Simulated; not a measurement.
## What 3 layers does to C

The parent structure is C in the diamond structure (space group Fd-3m, No. 227; a = 3.560 Å). Axes: x, y, z lie along the cube axes.

It is then changed as follows: a free-standing slab of 3 layers (6 atoms, 2 a layer) is cut normal to [110], with 15 Å of vacuum and the in-plane cell held at bulk.

All numbers come from r2SCAN (PAW, no SOC, no spin polarisation). Γ-centred 13×9×1 mesh, Fermi–Dirac width 0.05 eV, for the changed cell.

The layer's space group (with vacuum) is Pmma (No. 51) and the band gap goes from 4.36 eV to zero. The excess energy per area of both faces (slab less bulk energy over the cell's area: twice a surface energy) is 11.1 J/m² (uncertain by up to 0.1 J/m²) and the thickness between the outermost nuclei is 2.26 Å.

Cost of the whole job for the changed cell (relaxation, final SCF and bands): very roughly 2.1 core-minutes.

Slab and bulk use different k-meshes, which limits the precision of the excess energy. The faces are bare (no hydrogen on the dangling bonds), and neither magnetic order nor reconstructions in larger in-plane cells were tried; either could change the gap. No phonon test of stability was made.
